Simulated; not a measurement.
```xyz
48
Lattice="3.8470 0.0000 0.0000 -1.9235 3.3316 0.0000 0.0000 0.0000 75.5473" Properties=species:S:1:pos:R:3 pbc="T T T"
Zn     0.0000     0.0000     0.0019
S      0.0000     0.0000     2.3630
Zn     0.0000     4.4422     3.1501
S      0.0000     4.4422     5.5068
Zn     0.0000     2.2211     6.2931
S      0.0000     2.2211     8.6502
Zn     0.0000     0.0000     9.4411
S      0.0000     0.0000    11.8021
Zn     0.0000     2.2211    12.5938
S      0.0000     2.2211    14.9543
Zn     0.0000     0.0000    15.7411
S      0.0000     0.0000    18.0977
Zn     0.0000     4.4422    18.8888
S      0.0000     4.4422    21.2499
Zn     0.0000     0.0000    22.0368
S      0.0000     0.0000    24.3933
Zn     0.0000     2.2211    25.1843
S      0.0000     2.2211    27.5454
Zn     0.0000     0.0000    28.3326
S      0.0000     0.0000    30.6892
Zn     0.0000     4.4422    31.4755
S      0.0000     4.4422    33.8327
Zn     0.0000     2.2211    34.6236
S      0.0000     2.2211    36.9845
Zn     0.0000     4.4422    37.7763
S      0.0000     4.4422    40.1367
Zn     0.0000     2.2211    40.9236
S      0.0000     2.2211    43.2802
Zn     0.0000     0.0000    44.0712
S      0.0000     0.0000    46.4323
Zn     0.0000     2.2211    47.2192
S      0.0000     2.2211    49.5757
Zn     0.0000     4.4422    50.3668
S      0.0000     4.4422    52.7279
Zn     0.0000     2.2211    53.5150
S      0.0000     2.2211    55.8717
Zn     0.0000     0.0000    56.6580
S      0.0000     0.0000    59.0151
Zn     0.0000     4.4422    59.8060
S      0.0000     4.4422    62.1669
Zn     0.0000     0.0000    62.9587
S      0.0000     0.0000    65.3192
Zn     0.0000     4.4422    66.1060
S      0.0000     4.4422    68.4626
Zn     0.0000     2.2211    69.2537
S      0.0000     2.2211    71.6148
Zn     0.0000     4.4422    72.4017
S      0.0000     4.4422    74.7582
```

Level of theory: PBE (plane waves to 420 eV, PAW). Scalar-relativistic, without spin–orbit coupling; PBE gaps are too small against experiment. Its k-point mesh 9×9×1, Fermi–Dirac width 0.01 eV.

### Question
Which polytype is this, and how does it compare with the cubic form?

### Answer
ZnS 24R (hcchhchc), stacking ACBABACABACBCBABCBACACBC, hexagonality 50 %, space group R3m (a stacking that need not occur in nature); +1.4 meV/atom against 3C, layer spacing over a = 0.8182 (ideal 0.8165).
